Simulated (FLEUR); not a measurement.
A self-consistent single point of N2 (P4_2/mnm, 4 atoms in the cell) with FLEUR.

Level of theory: LDA (Perdew-Zunger), all-electron FLAPW (FLEUR), scalar-relativistic valence run with FLEUR.

```
CELL_PARAMETERS angstrom
      4.14736     0.00000     0.00000
      0.00000     4.14736     0.00000
      0.00000     0.00000     5.42877
ATOMIC_POSITIONS crystal
  N  0.90428 0.90428 0.00000
  N  0.09572 0.09572 0.00000
  N  0.59572 0.40428 0.50000
  N  0.40428 0.59572 0.50000
```

Reference input (self-consistent single point, DFT, PBEsol, all-electron FLAPW (FLEUR), scalar-relativistic valence): Kmax = 4.8 1/bohr; GmaxXC = 19.2 1/bohr; xcFunctional = PBEs; jspins = 1; l_soc = F; mode = hist; fermiSmearingEnergy = 0.0001 Htr; mesh (inpgen div1-3) = 6 6 4; inpgen gamma flag = true; Gmax = 19.2 1/bohr; numbands = 0; maxIterBroyd = 15. This run's input differs from it in these lines:

```diff
@@ -16,3 +16,3 @@
 &comp jspins=1 /
-&exco xctyp='PBEs' /
+&exco xctyp='pz' /
 &kpt div1=6 div2=6 div3=4 gamma=t /
@@ -29,3 +29,3 @@
       <coreElectrons ctail="T" frcor="F" kcrel="0" coretail_lmax="0"/>
-      <xcFunctional name="PBEs" relativisticCorrections="F"/>
+      <xcFunctional name="pz" relativisticCorrections="F"/>
       <magnetism jspins="1"/>
```

Output (repeated stretches shortened):

```
 Iteration:     1   Distance:      15.96370824 me/bohr^3
 Iteration:     2   Distance:      15.04322046 me/bohr^3
 Iteration:     3   Distance:       3.11867257 me/bohr^3
 Iteration:     4   Distance:       2.92419570 me/bohr^3
 Iteration:     5   Distance:       0.45653667 me/bohr^3
   [... 3 lines left out ...]
 Iteration:     9   Distance:       0.00286294 me/bohr^3
 Iteration:    10   Distance:       0.00012162 me/bohr^3
 Iteration:    11   Distance:       0.00001859 me/bohr^3
 Iteration:    12   Distance:       0.00000275 me/bohr^3
 Reset of history
 Run finished successfully
 Stop message:
   Structural relaxation: new displacements generated

[file out, last iteration]
             iter=     13
[...]
          total density-effective poten   -3.3432312439E+02
          total charge density-energy d   -2.5355591599E+01
 Updated energy parameters for spin:           1
[...]
 fermi energy and band-weighting factors:

[...]
FERMIE:
          first approx. to ef    (T=0)  :  -0.213788 htr   (energy of the highest occ. eigenvalue)
          number of occ. states  (T=0)  :        300
          first approx. to seigv (T=0)  :  -8.105429 htr
          sum of weights of occ. states :  10.000000
          sum of semicore charge        :   0.000000 e
FERHIS:  Fermi-Energy by histogram:
          bandgap                     :   0.243314 htr
   [... lines left out ...]
          charge neutrality (T=0)     :   0.000000    (zero if the highest occ. eigenvalue is "entirely" occupied)
 Direct bandgap for spin            1 :   0.25216080252177298       Htr
   [... lines left out ...]
 ---->    (input%tkb*entropy) TS=              0.0000000000 htr
 ---->    free energy=                      -217.2281577222 htr
      extrapolation for T->0
 ---->    total electron energy=            -217.2281577222 htr
 ***** TOTAL FORCES ON ATOMS *****
 TOTAL FORCE FOR ATOM TYPE=  1  X= -0.750   Y= -0.750   Z=  0.000
                       FX_TOT= 0.041382 FY_TOT= 0.041382 FZ_TOT= 0.000000
```

The run converged in 12 iterations. FLEUR gives forces in its relaxation mode, with a further iteration, so its stop message speaks of a relaxation. Against the reference run the largest force goes from 2.326 to 3.009 eV/Å and the gap on the mesh goes from 6.742 to 6.621 eV.

The starting cell comes from a database of computed structures (which also holds hypothetical and non-ambient phases and stackings), without a prior relaxation at this level. Its lattice was rescaled by a random factor within 2.5 % of one. Values depend on the basis (sphere radii, cutoffs, local orbitals), which need not be converged. Forces in this geometry exceed 1 eV/Å.

Cost on one core of a shared machine: roughly 3 min.
